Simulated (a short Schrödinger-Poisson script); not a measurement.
Structure: symmetric double-gate stack, ZrO2 on p-type Si(111), at 300 K.

| layer | material | thickness (nm) | Na (cm⁻³) |
|---|---|---|---|
| 1 | ZrO2 | 10.2 | - |
| 2 | Si | 5 | 2e16 |
| 3 | ZrO2 | 10.2 | - |

Constants are typed, rounded textbook-type inputs, not results; the design itself was drawn at random and stands for no fabricated device. ZrO2: permittivity 25, conduction-band edge (eV) 1.45, gap (eV) 5.7, electron mass (mₑ) 0.3. Si: permittivity 11.7, conduction-band edge (eV) 0, gap (eV) 1.124, Nv at 300 K (cm⁻³) 3.1e19.

Channel valleys (confinement mass, in-plane density-of-states mass, number): Δ6 0.258, 0.358, 6. At the gates, both at one voltage, the conduction-band edge of layer 1 lies 1.71 eV − eVg above the Fermi level of the channel. Gaps are held at their typed values at every temperature. Mesh 0.03 nm at interfaces.

From a short Schrödinger-Poisson script (our own, NumPy): 1D Poisson equation in equilibrium, electrons quantum, Hartree (BenDaniel-Duke, 12 states a valley, the channel's in-plane mass for all, wave functions ending at the dielectric), parabolic valleys, classical holes, full ionisation, no traps, pinning or gate leakage.

List the lowest subbands of each valley and their electrons at Vg = 0.95 V.


```csv
valley,subband,energy from the Fermi level (meV),electrons (cm⁻²),share (%)
Δ6,0,6.6,1.33e13,99.5
Δ6,1,151.6,6.59e10,0.5
Δ6,2,441.3,< 1e6,0.0
```

All electrons: 1.34e13 cm⁻².
